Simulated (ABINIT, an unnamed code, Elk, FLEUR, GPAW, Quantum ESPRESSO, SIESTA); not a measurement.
**CsCl (Pm-3m, 2 atoms in the cell) computed with different codes at matched settings**

Self-consistent single point.

```
CELL_PARAMETERS angstrom
      4.11594     0.00000     0.00000
      0.00000     4.11594     0.00000
      0.00000     0.00000     4.11594
ATOMIC_POSITIONS crystal
  Cs 0.00000 0.00000 0.00000
  Cl 0.50000 0.50000 0.50000
```

Shared settings, as the unnamed code writes them: kpoints.mp_grid.grid = 5 5 5; scf.occupations.method = fermi_dirac; scf.occupations.width = 0.01 eV. Potentials and cutoffs stand in the table.

| code | model | pressure (GPa) | gap on the mesh (eV) | cutoff |
|---|---|---|---|---|
| ABINIT | PBE, PAW (JTH v2.0 PBE PAW) | 1.05 | 5.283 | 52 Ry |
| GPAW | PBE, GPAW PAW datasets PBE (gpaw-data 1.0.1) | 1.10 | 5.294 | 550 eV |
| FLEUR | PBE, all-electron FLAPW (FLEUR), scalar-relativistic valence | – | 5.403 | Kmax 3.8 1/bohr |
| unnamed code | PBE, PAW files | 1.10 | 5.296 | 420 eV |
| SIESTA | GGA PBE, numerical atomic orbitals DZP, PseudoDojo PBE standard norm-conserving potentials (rewritten from UPF to PSML) | 1.15 | 4.954 | grid 400 Ry |
| Elk | PBE, all-electron FP-LAPW, Elk's shipped species files, APW+lo basis with extra local orbitals | – | 5.271 | rgkmax 7.5 |
| Quantum ESPRESSO | PBE, PseudoDojo standard norm-conserving (PBE) pseudopotentials | 1.07 | 5.295 | 60 Ry |

A dash marks a value that a program does not give, or that is left out as unsure.

Gaps are read on the mesh.

The spread over the programs that give each value: pressure within 0.10 GPa; gap on the mesh within 0.449 eV.

SIESTA uses small atom-centred bases, whose incompleteness enters pressures, forces and empty levels differently from a plane-wave cutoff. FLEUR and Elk treat all electrons, but the usual bases taken here (sphere radii, linearisation, local orbitals, empty states) were not tested for convergence, so the values are no reference for the others. The unnamed code's pressure is given at a fixed set of plane waves, as the other plane-wave codes print theirs. In the gap, SIESTA (by 0.341) lies more than 0.12 eV from the median of the plane-wave programs.

On the base mesh (4 4 4) the same programs gave: the unnamed code pressure 1.11 GPa, gap on the mesh 5.296 eV; Quantum ESPRESSO pressure 1.07 GPa, gap on the mesh 5.294 eV; ABINIT pressure 1.06 GPa, gap on the mesh 5.282 eV; GPAW pressure 1.10 GPa, gap on the mesh 5.294 eV; Elk gap on the mesh 5.271 eV; FLEUR gap on the mesh 5.403 eV; SIESTA pressure 1.36 GPa, gap on the mesh 4.931 eV. Only SIESTA's values move noticeably between the two meshes, its pressure by more than the spread between the programs, so its closeness to the others in pressure is not a converged agreement.

The starting cell comes from a database of computed structures (which also holds hypothetical and non-ambient phases and stackings), without a prior relaxation at this level. Its lattice was rescaled by a random factor within 2.5 % of one.

Left out of this page: CP2K (on another mesh).

Keys are those of the unnamed code.
